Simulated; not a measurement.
The starting structures come from a database of crystals and need not be the phases stable at ambient conditions.

 Where the default PAW files enter, the runs use the earlier of the program's two default sets.

By PBEsol, the system below comes out a metal. Its three-atom cell is undistorted and leaves out the charge-density wave that octahedrally coordinated TaS2 forms on cooling, which removes part of the Fermi surface.

Without scattering a metal conducts by its projected Fermi surface.

Data:

```
TaS2
1.0
    3.32991     0.00000     0.00000
    0.00000    17.87105     0.00000
    1.66495     5.95702     0.96126
Ta S
1 2
Direct
  0.00000   0.00000   0.00000
  0.00000   0.24692   0.00000
  0.00000   0.75308   0.00000
```

Space group of this cell: R-3m. The cell was relaxed by PBE-D3(BJ); by PBEsol its mean pressure is -1.0 GPa.

The current flows along the normal of the first two printed cell vectors, the (100) plane of the conventional cell. No spin-orbit coupling; the value is a mean over 0.1 eV about the Fermi level.

**Question.** State the ballistic conductance per area according to PBEsol.

**Answer.** 0.68 × 10¹⁵ S/m² for both spins.
